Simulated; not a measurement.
Candidates (primitive cells; geometry: cell and atoms relaxed with r2SCAN):
A. AlSb (F-43m), a = b = c = 4.368 Å, α = β = γ = 60.00°
B. GeTe (R3m), a = 4.4130 Å, b = 4.4130 Å, c = 4.4130 Å, α = 56.65°, β = 56.65°, γ = 56.65°
C. AlAs (F-43m), a = 4.0138 Å, b = 4.0138 Å, c = 4.0138 Å, α = 60.00°, β = 60.00°, γ = 60.00°

### Question
Put the candidates in order of hole conductivity mass, highest first, for r2SCAN with spin-orbit coupling, rigid bands.

### Answer
C (0.59 mₑ), A (0.39 mₑ), B (0.22 mₑ)

Masses are for dilute carriers at 300 K, harmonic means over directions unless an axis is named.
